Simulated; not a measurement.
CdTe (zinc blende), cell Cd32Te32, begun in the crystal structure [in the run: it stayed crystalline; mean temperature 655 K (target 680 K)]; MD at a mean temperature of 655 K and a mean pressure of 0.1 GPa, 3.6 ps sampled (in preparation the cell's shape was held), k-points: Γ only, no spin polarisation or spin-orbit coupling.

Prepared at the same level. On the run's last frame a denser k-mesh moved the forces by 0.015 eV/Å rms, the static pressure by -0.17 GPa and the free energy by -30 meV/atom, which is about how far such values are converged. Warnings of the run: datasets by core, stress scf threshold loose, symmetry auto disabled.

Question: Estimate the Te-Cd-Te angle; density; Cd-Te-Cd angle that the program with PBE, large-core Te returns for this input.

Answer: 
- Te-Cd-Te angle = mean 109°, spread 9°, most frequent near 106.5° (in 3° bins; 109.5° is almost as frequent)
- density = 5.38 g/cm³
- Cd-Te-Cd angle = mean 109°, spread 9°, most frequent near 109.5° (in 3° bins; 106.5° is almost as frequent)
